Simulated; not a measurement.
## MgSe, response to strain

Take MgSe in the rock salt structure (space group Fm-3m, No. 225; a = 5.508 Å) as the base. Axes: x, y, z lie along the cube axes.

Strains are applied to the cell and any free atomic positions relax; under biaxial strain the out-of-plane vector relaxes too.

All numbers come from Kohn–Sham DFT with the PBE functional, run with PAW and 420 eV plane waves, no SOC, earlier PAW set.

Candidates:
(a) biaxial strain +1.48 %, plane normal [001], relaxed out of plane
(b) biaxial strain −4.10 %, plane normal [111], relaxed out of plane
(c) biaxial strain +4.98 %, plane normal [001], relaxed out of plane
(d) uniaxial strain ε_yy = +3.05 %

Notes on the quantities. energy relative to the base: free energy F.

Problem. Order them by energy relative to the base, lowest first.

Solution. (a) biaxial strain +1.48 %, plane normal [001], relaxed out of plane (+3.4 meV/atom), (d) uniaxial strain ε_yy = +3.05 % (+6.1 meV/atom), (b) biaxial strain −4.10 %, plane normal [111], relaxed out of plane (+32 meV/atom), (c) biaxial strain +4.98 %, plane normal [001], relaxed out of plane (+34 meV/atom)

No phonon test of stability was made.
